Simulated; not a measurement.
rock salt PbTe, (001) cell, strained to PbTe +2.0% (held in plane at the lattice of PbTe strained by +2 %): strain +2.00 and +2.00 % in plane, -0.24 % along the normal after relaxing.

```
CELL_PARAMETERS angstrom
      4.73819     0.00000     0.00000
      0.00000     4.73819     0.00000
      0.00000     0.00000     6.55353
ATOMIC_POSITIONS crystal
  Pb 0.00000 0.00000 0.00000
  Te 0.50000 0.50000 0.00000
  Pb 0.50000 0.50000 0.50000
  Te 0.00000 0.00000 0.50000
```

Methods: PBE (plane waves to 420 eV, PAW); PBE with spin-orbit coupling (plane waves to 420 eV, PAW); HSE06 (plane waves to 420 eV, PAW); HSE06 with spin-orbit coupling (plane waves to 420 eV, PAW). Geometries and values that name no level are of the first. Values not marked SOC have no spin–orbit coupling. Its k-point mesh 7×7×5, Fermi–Dirac width 0.01 eV. HSE06 ran on meshes of its own (4×4×3); its edges and gaps are taken over the mesh and over extra points off it, mostly where PBE has its edges.

All levels ran on one geometry.

| level | mesh | gap (eV) | valence edge over the mean potential (eV) | conduction edge (eV) |
|---|---|---|---|---|
| PBE | 7×7×5 | 0.87 | 1.37 | 2.24 |
| HSE06 | 4×4×3 | 1.28 | 1.08 | 2.36 |
| PBE+SOC | 7×7×5 | 0.06 | – | – |
| HSE06+SOC | 4×4×3 | 0.34 | 1.19 | 1.53 |
